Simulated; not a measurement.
Terminations of the (331) surface of diamond, measured from the surface 'H on every dangling bond'. Atoms come from or go to: Cl: ½ Cl2(g), H: ½ H2(g). ΔE is the energy of forming the row's surface from that one (negative: more stable at these reservoirs); the vacuum level's shift is aligned on the shared bottom. No zero-point or thermal terms. These are constructed structures in small cells; real faces may alloy, dewet or reconstruct in larger ones, and not all known structures of the face are among them. Slabs of about 10 Å, Fermi-Dirac smearing of 0.025 eV. Bottom of the slabs: built like the top, H on every dangling bond, free. Relaxed from the named starts with such symmetry as they have, on meshes of like density; energies extrapolated to zero smearing; spin only where a row says so; no spin-orbit coupling, no U. Brackets mark spin-polarised runs, whose order is one that fits the cell. Where a second, spin-polarised start was run, the lower counts. A dash marks a value that is undefined for that row (no clear gap, or no work function of a gapped slab) or was not read reliably on its mesh.

Computed with PBE (plane waves to 420 eV, PAW).

| surface | atoms added per 1x1 | ΔE per 1x1 (eV) | slab gap (eV) | shift of the vacuum level (eV) | work function (eV) |
|---|---|---|---|---|---|
| H on 5 of 6 dangling bonds, none on a one-bond C at depth 0.2 Å [spin, 1.0 μB a cell] | -0.5 H | 0.96 | 0.98 | 0.41 | – |
| one Cl, on a one-bond C at depth 0.8 Å [spin, 1.0 μB a cell] | +0.5 Cl, -3 H | [?] | [?] | 3.08 | – |
| H on every dangling bond | none | 0.00 | 2.41 | 0.00 | – |
| no caps (2 C–C bonds broke) [spin, 1.3 μB a cell] | -3 H | 4.94 | – | 2.94 | 4.81 |
| Cl on a one-bond C at depth 0.0 Å, H on the other 5 dangling bonds | +0.5 Cl, -0.5 H | -0.09 | [?] | 1.54 | – |
| H on 5 of 6 dangling bonds, none on a one-bond C at depth 0.8 Å [spin, 1.0 μB a cell] | -0.5 H | 0.96 | 1.14 | 0.42 | – |

Task: Fill in the missing entries.

Result: 
- one Cl, on a one-bond C at depth 0.8 Å [spin, 1.0 μB a cell], ΔE per 1x1 (eV): 4.44
- one Cl, on a one-bond C at depth 0.8 Å [spin, 1.0 μB a cell], slab gap (eV): 0.60
- Cl on a one-bond C at depth 0.0 Å, H on the other 5 dangling bonds, slab gap (eV): 2.42
